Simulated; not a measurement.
A structure of ScSi (1 1 0) on Si0.875Ge0.125, ordered (0 0 1) (film strained to the substrate, started from cuts of the bulks and a machine-learned relaxation; slabs Ge4Si32 and Sc12Si18, which can lie off the formulas) off equilibrium:

```
CELL_PARAMETERS angstrom
      5.50034     0.00000    -0.05974
      5.50034    11.00068    -0.06588
     -1.63263     1.36143    21.99854
ATOMIC_POSITIONS crystal
  Ge 0.01151 0.97975 0.15841
  Ge 0.52405 0.48416 0.15427
  Si 0.26410 0.23547 0.15693
  Si 0.76824 0.73341 0.15641
  Si 0.66358 0.10227 0.22080
  Si 0.17394 0.60255 0.21871
  Si 0.92665 0.35110 0.22040
  Si 0.42772 0.84861 0.22043
  Si 0.43232 0.99894 0.03517
  Si 0.97573 0.50809 0.03216
  Si 0.69721 0.22580 0.03267
  Si 0.19308 0.75749 0.02817
  Si 0.10295 0.11735 0.09768
  Si 0.61018 0.62275 0.09058
  Si 0.36775 0.36230 0.09228
  Si 0.84920 0.86582 0.09161
  Ge 0.13019 0.95387 0.40990
  Ge 0.65311 0.45574 0.40492
  Si 0.38001 0.19980 0.40539
  Si 0.89316 0.70236 0.41012
  Si 0.77041 0.07841 0.47346
  Si 0.31524 0.57215 0.47142
  Si 0.05031 0.31693 0.46956
  Si 0.53856 0.81504 0.47301
  Si 0.57514 0.96732 0.28274
  Si 0.08327 0.46908 0.28081
  Si 0.82577 0.21797 0.28174
  Si 0.32812 0.71866 0.28219
  Si 0.22761 0.08463 0.34372
  Si 0.74229 0.59109 0.34262
  Si 0.48068 0.33399 0.34353
  Si 0.97893 0.83492 0.34528
  Si 0.67034 0.94177 0.53206
  Si 0.33723 0.39609 0.51907
  Si 0.81429 0.23673 0.53009
  Si 0.45397 0.68632 0.54117
  Sc 0.06950 0.44890 0.72782
  Sc 0.74159 0.77830 0.72460
  Sc 0.41233 0.10884 0.72972
  Sc 0.71555 0.28455 0.67549
  Sc 0.38523 0.61828 0.67431
  Sc 0.04689 0.95344 0.67718
  Sc 0.42224 0.42729 0.88997
  Sc 0.08551 0.75841 0.89224
  Sc 0.77243 0.08918 0.89497
  Sc 0.06843 0.26655 0.83951
  Sc 0.72920 0.59955 0.83915
  Sc 0.39784 0.93216 0.84284
  Si 0.23348 0.45933 0.61546
  Si 0.93585 0.79348 0.61020
  Si 0.57997 0.12692 0.61142
  Si 0.17735 0.28778 0.63965
  Si 0.81602 0.63073 0.62395
  Si 0.50828 0.95740 0.63415
  Si 0.61220 0.44059 0.77040
  Si 0.28173 0.77437 0.77028
  Si 0.94794 0.10681 0.77211
  Si 0.52757 0.26974 0.79718
  Si 0.18957 0.60616 0.79546
  Si 0.86103 0.93587 0.79807
  Si 0.97178 0.42567 0.93481
  Si 0.62372 0.75287 0.93095
  Si 0.30949 0.08958 0.93414
  Si 0.89228 0.25734 0.95096
  Si 0.54896 0.58420 0.95575
  Si 0.23224 0.90852 0.96558
```

All values below come from PBE (plane waves to 420 eV, PAW). No spin–orbit coupling; the runs are not spin-polarised. Its k-point mesh 5×3×1, Fermi–Dirac width 0.05 eV.

What forces act on the atoms (eV/Å, in the order given), and what is the pressure?


```csv
atom,Fx,Fy,Fz
Ge1,0.061,0.039,0.067
Ge2,-0.059,-0.005,0.064
Si3,0.087,-0.246,0.151
Si4,-0.135,0.077,0.179
Si5,-0.095,0.043,0.022
Si6,0.028,0.018,-0.042
Si7,0.034,0.000,-0.033
Si8,-0.019,-0.007,-0.048
Si9,0.204,0.185,0.140
Si10,0.419,0.374,0.114
Si11,-0.181,-0.572,-0.031
Si12,-0.446,-0.683,-0.009
Si13,0.005,0.240,-0.079
Si14,0.039,0.134,-0.209
Si15,-0.230,-0.025,-0.106
Si16,0.181,0.033,-0.032
Ge17,-0.105,0.067,0.062
Ge18,-0.078,0.025,-0.179
Si19,-0.033,-0.027,-0.042
Si20,0.123,-0.080,0.114
Si21,0.301,0.006,-0.018
Si22,-0.006,0.076,-0.217
Si23,0.078,0.064,0.090
Si24,-0.159,0.144,0.026
Si25,-0.045,-0.006,0.007
Si26,-0.048,0.075,0.058
Si27,-0.010,-0.055,-0.055
Si28,0.039,0.004,0.140
Si29,0.072,-0.014,-0.088
Si30,-0.047,-0.090,-0.079
Si31,0.121,0.099,0.288
Si32,-0.089,0.006,-0.023
Si33,-0.137,0.132,0.226
Si34,-0.085,-0.260,-0.219
Si35,-0.132,0.119,0.565
Si36,-0.480,-0.037,0.386
Sc37,0.029,-0.038,-0.155
Sc38,0.300,-0.075,-0.026
Sc39,0.202,0.042,-0.087
Sc40,0.099,-0.189,-0.125
Sc41,0.092,0.197,0.175
Sc42,-0.023,0.030,0.148
Sc43,0.184,0.120,-0.230
Sc44,0.187,-0.090,0.235
Sc45,0.010,0.130,-0.141
Sc46,-0.257,-0.045,0.189
Sc47,-0.199,0.041,-0.236
Sc48,-0.245,-0.219,-0.144
Si49,0.425,0.225,-0.309
Si50,0.571,-0.331,-0.484
Si51,0.127,0.578,-0.083
Si52,-0.544,-0.744,-0.424
Si53,-0.003,-0.007,-0.154
Si54,-0.754,0.153,0.008
Si55,0.159,-0.018,-0.110
Si56,0.116,0.019,-0.133
Si57,0.151,0.005,-0.141
Si58,-0.092,-0.006,0.092
Si59,-0.173,-0.021,0.171
Si60,-0.173,-0.019,0.172
Si61,0.408,0.248,-0.215
Si62,0.536,-0.467,0.264
Si63,0.082,0.004,0.351
Si64,0.200,0.005,0.473
Si65,-0.406,0.357,-0.037
Si66,-0.181,0.262,-0.234
```

Pressure: -0.18 GPa.
